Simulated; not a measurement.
The reference is ScAl3 in the Cu3Au type structure (space group Pm-3m, No. 221; a = 4.107 Å; relaxed with 0.1 eV smearing). Axes: x, y, z lie along the cube axes.

(Cell as relaxed with PBE.)

Levels (PAW): PBE (420 eV, without spin-orbit coupling); r2SCAN (500 eV, without spin-orbit coupling).

Each level relaxes its own structure.

```tsv
base	PBE	r2SCAN
volume per atom	17.31 Å³	17.06 Å³
lattice parameter a	4.107 Å	4.087 Å
band gap	zero	zero
```

Modification: the symmetric strain tensor [0.0156 -0.0076 -0.0163; -0.0076 -0.0067 0.0108; -0.0163 0.0108 -0.0086], atoms relaxed at fixed cell.

```tsv
quantity	PBE	r2SCAN
band gap	zero	?
pressure (mean of the normal stresses, compression positive)	0.2 GPa	?
energy relative to the base (free energy F)	+9.3 meV/atom	?
```

Task: Given the PBE results, estimate those of r2SCAN.

Result: 
- band gap, r2SCAN: zero
- pressure (mean of the normal stresses, compression positive), r2SCAN: 0.3 GPa
- energy relative to the base (free energy F), r2SCAN: +10 meV/atom

PBE's energy relative to the base lies 1.2 meV/atom below r2SCAN's; the two agree on the band gap. Neither level is exact; r2SCAN is the comparison here, not a measurement.

No phonon test of stability was made. All final runs are without spin polarisation.
